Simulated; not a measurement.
Band offset of BeSe/ZnS (001) on BeSe by the potential line-up, from a (001) superlattice of 6 double layers of BeSe and 6 of ZnS (both in the zinc blende type), in-plane lattice that of BeSe; the cell holds Be6Se6Zn6S6; its two interfaces are unlike, and offsets are their mean. Offsets are the edge of ZnS less that of BeSe.

Methods: PBE (plane waves to 420 eV, PAW); HSE06 (plane waves to 420 eV, PAW). Geometries and values that name no level are of the first. Scalar-relativistic, without spin–orbit coupling; PBE gaps are too small against experiment. Its k-point mesh 7×7×1, Fermi–Dirac width 0.01 eV. HSE06 ran on meshes of its own (6×6×4); its edges and gaps are taken over the mesh and over extra points off it, mostly where PBE has its edges.

```json
[
 {"quantity (eV)": "valence edge over the bulk's mean potential (HSE06)", "BeSe": "1.231", "ZnS": "2.048"},
 {"quantity (eV)": "conduction edge over the same (HSE06)", "BeSe": "4.740", "ZnS": "5.297"}
]
```

In the superlattice the mean electrostatic potential energy in ZnS lies -1.118 eV against that in BeSe (PBE).

Task: Work out the offsets and the type of alignment.

Result: Valence: 2.048 − (1.231) + (-1.118) = -0.30 eV. Conduction: 5.297 − (4.740) + (-1.118) = -0.56 eV. The junction is type II (staggered).
